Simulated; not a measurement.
Results of r²SCANh (plane waves, PAW) for antifluorite K2S.

Run with plane-wave cutoff 520 eV, 6×6×6 k mesh, Fermi–Dirac smearing 0.01 eV, scalar-relativistic PAW data made under PBE.

The cell has the measured lattice parameters. Conventional cell: a = 7.3910 Å, b = 7.3910 Å, c = 7.3910 Å, α = 90.00°, β = 90.00°, γ = 90.00°.

```xyz
3
Lattice="0.0000 3.6955 3.6955 3.6955 0.0000 3.6955 3.6955 3.6955 0.0000" Properties=species:S:1:pos:R:3 pbc="T T T"
K      1.8478     1.8478     1.8478
K      5.5433     5.5433     5.5433
S      0.0000     0.0000     0.0000
```

Question: List the 11 lowest band energies at Γ above −25 eV (eV, relative to the valence band maximum), grouping those that round alike.

Answer: At Γ: -13.55 (×3), -13.30 (×3), -10.40, -0.20 (×3), 3.33.

Note: cell and atoms aren't relaxed at this level.
